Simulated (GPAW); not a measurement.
## A short convergence ladder for SiC (F-43m, 2 atoms in the cell)

```
CELL_PARAMETERS angstrom
      0.00000     2.19090     2.19090
      2.19090     0.00000     2.19090
      2.19090     2.19090     0.00000
ATOMIC_POSITIONS crystal
  Si 0.00000 0.00000 0.00000
  C  0.25000 0.25000 0.25000
```

Base method: LDA (Perdew-Wang 92), LCAO dzp, GPAW PAW datasets LDA (gpaw-data 1.0.1) in GPAW 25.7.0.

Base settings: mode = lcao; h = 0.18 Å; basis = dzp; xc = LDA; kpts = 4 4 4; mesh shift (steps) = 0 0 0; occupations.name = fermi-dirac; occupations.width = 0.05 eV; symmetry.symmorphic = false; symmetry.tolerance = 0.0005.

**The size of the supercell around a displaced atom**

On SiC (F-43m, 4 atoms in the cell), and larger cells.

Steps: 2 x 1 x 1 supercell, one C atom moved by 0.02 angstrom along z; 2 x 2 x 1 supercell, one C atom moved by 0.02 angstrom along z; and so on, with the mesh thinned in proportion.

Only quantities that move along the ladder and can be compared are tabulated.

| atoms | largest change of a force by the displacement (eV/Å) |
|---|---|
| 4 | 0.4331 |
| 8 | 0.4734 |
| 16 | 0.4590 |

Smallest size that holds the largest change of a force by the displacement within 0.005 eV/Å: not settled: the last two steps still differ by 0.014 eV/Å, over half the tolerance, so the ladder does not show it.

On the base run: the starting cell has typed, rounded lattice constants, without a prior relaxation at this level. Its lattice was rescaled by up to half a per cent. Values carry the incompleteness of an atom-centred basis.

Geometry of the run shown, against that cell: 2 x 2 x 2 supercell, one C atom moved by 0.02 angstrom along z.
